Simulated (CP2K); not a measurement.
## A self-consistent single point of RuSi (P2_13, 8 atoms in the cell) with CP2K

Computed with CP2K with PBE, GPW, DZVP-MOLOPT-SR-GTH basis, GTH-PBE potentials (GTH_POTENTIALS).

Input:

```
&GLOBAL
  PROJECT scf
  RUN_TYPE ENERGY_FORCE
  PRINT_LEVEL LOW
&END GLOBAL
&FORCE_EVAL
  METHOD Quickstep
  STRESS_TENSOR ANALYTICAL
  &DFT
    BASIS_SET_FILE_NAME BASIS_MOLOPT
    POTENTIAL_FILE_NAME GTH_POTENTIALS
    &QS
      METHOD GPW
      EPS_DEFAULT 1E-10
    &END QS
    &MGRID
      CUTOFF 500
      REL_CUTOFF 50
      NGRIDS 5
    &END MGRID
    &SCF
      SCF_GUESS ATOMIC
      EPS_SCF 1E-6
      MAX_SCF 100
      ADDED_MOS 14
      &DIAGONALIZATION
        ALGORITHM STANDARD
      &END DIAGONALIZATION
      &MIXING
        METHOD BROYDEN_MIXING
        ALPHA 0.3
        NBUFFER 12
        BETA 1.5
      &END MIXING
      &SMEAR ON
        METHOD FERMI_DIRAC
        ELECTRONIC_TEMPERATURE [K] 580.23
      &END SMEAR
    &END SCF
    &KPOINTS
      SCHEME MONKHORST-PACK 7 7 7
    &END KPOINTS
    &XC
      &XC_FUNCTIONAL PBE
      &END XC_FUNCTIONAL
    &END XC
    &PRINT
      &MO
        EIGENVALUES T
        OCCUPATION_NUMBERS T
        NDIGITS 8
        FILENAME mo
        &EACH
          QS_SCF 0
        &END EACH
        ADD_LAST NUMERIC
      &END MO
      &MULLIKEN OFF
      &END MULLIKEN
    &END PRINT
  &END DFT
  &SUBSYS
    &CELL
      ABC 4.59613000 4.59613000 4.59613000
      ALPHA_BETA_GAMMA 90.00000000 90.00000000 90.00000000
      PERIODIC XYZ
    &END CELL
    &COORD
      Si       0.74457306     1.55349194     3.04263806
      Si       3.04263806     0.74457306     1.55349194
      Si       3.85155694     3.85155694     3.85155694
      Si       1.55349194     3.04263806     0.74457306
      Ru       4.00782536     2.88636964     1.70976036
      Ru       1.70976036     4.00782536     2.88636964
      Ru       0.58830464     0.58830464     0.58830464
      Ru       2.88636964     1.70976036     4.00782536
    &END COORD
    &KIND Si
      BASIS_SET DZVP-MOLOPT-SR-GTH
      POTENTIAL GTH-PBE-q4
    &END KIND
    &KIND Ru
      BASIS_SET DZVP-MOLOPT-SR-GTH
      POTENTIAL GTH-PBE-q16
    &END KIND
  &END SUBSYS
  &PRINT
    &FORCES ON
    &END FORCES
    &STRESS_TENSOR ON
    &END STRESS_TENSOR
  &END PRINT
&END FORCE_EVAL
```

Output, abridged:

```
 GLOBAL| Method name                                                        CP2K
 GLOBAL| Project name                                                        scf
 GLOBAL| Run type                                                   ENERGY_FORCE

 TOTAL NUMBERS AND MAXIMUM NUMBERS

  Total number of            - Atomic kinds:                                   2
                             - Atoms:                                          8
                             - Shell sets:                                     8
                             - Shells:                                        52
                             - Primitive Cartesian functions:                 44
                             - Cartesian basis functions:                    180
                             - Spherical basis functions:                    156

  Maximum angular momentum of- Orbital basis functions:                        3
                             - Local part of the GTH pseudopotential:          2
                             - Non-local part of the GTH pseudopotential:      4

 SCF PARAMETERS         Density guess:                                    ATOMIC
                        max_scf:                                             100
                        max_diis:                                              4
                        eps_scf:                                        1.00E-06
                        eps_diis:                                       1.00E-01
                        eps_eigval:                                     1.00E-05
                        level_shift [a.u.]:                             0.000000
                        added MOs                                        14    0
                        Mixing method:                            BROYDEN_MIXING
                                                charge density mixing in g-space
                        Smear method:                                FERMI_DIRAC
                        Electronic temperature [K]:                        580.2
                        Electronic temperature [a.u.]:                  1.84E-03
                        Accuracy threshold:                             1.00E-10
                        No outer SCF

 Extrapolation method: initial_guess

 Number of electrons:                                                         80
 Number of occupied orbitals:                                                 40
 Number of molecular orbitals:                                                54

 Number of orbital functions:                                                156
 Number of independent orbital functions:                                    156

 SCF WAVEFUNCTION OPTIMIZATION

  Step     Update method      Time    Convergence         Total energy    Change
     1 NoMix/Diag. 0.30E+00      -     1.15208982      -397.9421932392 -3.98E+02
     2 Broy./Diag. 0.30E+00      -     0.04773791      -401.2492254277 -3.31E+00
     3 Broy./Diag. 0.30E+00      -     0.05597769      -397.6858026858  3.56E+00
     4 Broy./Diag. 0.30E+00      -     0.02534874      -394.8432020042  2.84E+00
     5 Broy./Diag. 0.30E+00      -     0.00574973      -395.0028275377 -1.60E-01
     6 Broy./Diag. 0.30E+00      -     0.00477411      -394.7605961496  2.42E-01
     7 Broy./Diag. 0.30E+00      -     0.00080300      -394.7773339357 -1.67E-02
     8 Broy./Diag. 0.30E+00      -     0.00023197      -394.7456148166  3.17E-02
     9 Broy./Diag. 0.30E+00      -     0.00006721      -394.7480476191 -2.43E-03
    10 Broy./Diag. 0.30E+00      -     0.00004569      -394.7467145753  1.33E-03
    11 Broy./Diag. 0.30E+00      -     0.00001170      -394.7472671201 -5.53E-04
    12 Broy./Diag. 0.30E+00      -     0.00000401      -394.7472397111  2.74E-05
    13 Broy./Diag. 0.30E+00      -     0.00000055      -394.7473342530 -9.45E-05

  *** SCF run converged in    13 steps ***

  Electronic density on regular grids:        -79.9999999979        0.0000000021
  Core density on regular grids:               79.9999999941       -0.0000000059
  Total charge density on r-space grids:       -0.0000000039
  Total charge density g-space grids:          -0.0000000039

  Overlap energy of the core charge distribution:               0.00000000016036
  Self energy of the core charge distribution:               -712.81119477407856
  Core Hamiltonian energy:                                    167.44364010041377
  Hartree energy:                                             196.74314336015996
  Exchange-correlation energy:                                -46.12265284432788
  Electronic entropic energy:                                  -0.00027009889520
  Fermi energy:                                                 0.59918686192466

  Total energy:                                              -394.74733425298660
  Total energy (extrapolated to T->0):                       -394.74719920353903

 ENERGY| Total FORCE_EVAL ( QS ) energy [hartree]           -394.747303619621619

 FORCES| Atomic forces [hartree/bohr]
 FORCES|   Atom     x               y               z               |f|
 FORCES|      1 -2.08653953E-03  2.08659396E-03 -2.08662470E-03   3.61407308E-03
 FORCES|      2 -2.08659126E-03 -2.08658948E-03  2.08663410E-03   3.61410579E-03
 FORCES|      3  2.08658685E-03  2.08658156E-03  2.08662280E-03   3.61409214E-03
 FORCES|      4  2.08654869E-03 -2.08654698E-03 -2.08660352E-03   3.61403902E-03
 FORCES|      5 -8.89882296E-03  8.89880294E-03 -8.89877697E-03   1.54131754E-02
 FORCES|      6 -8.89873885E-03 -8.89889468E-03  8.89879502E-03   1.54131902E-02
 FORCES|      7  8.89877564E-03  8.89885975E-03  8.89883586E-03   1.54132149E-02
 FORCES|      8  8.89878142E-03 -8.89880706E-03 -8.89888260E-03   1.54132148E-02
 FORCES| Sum    -7.35936312E-12  1.46393314E-13 -2.55864774E-12
 FORCES| Total atomic force                                       7.79283868E-12

 STRESS| Analytical stress tensor [bar]
 STRESS|                        x                   y                   z
 STRESS|      x        2.78636724812E+05   1.75321134268E-02  -1.11215113834E-02
 STRESS|      y        1.75321134268E-02   2.78636906006E+05   1.07086905501E-02
 STRESS|      z       -1.11215113834E-02   1.07086905501E-02   2.78636369893E+05
 STRESS| 1/3 Trace                                             2.78636666904E+05
```

The run converged in 13 iterations.

The starting cell has typed, rounded lattice constants, without a prior relaxation at this level. Its lattice was rescaled by a random factor within 2.5 % of one. Spin polarisation is off. Values carry the incompleteness of an atom-centred basis. With a pressure of about 28 GPa the cell is away from its equilibrium volume at this level.

Cost on one core of a shared machine: roughly 4 min.
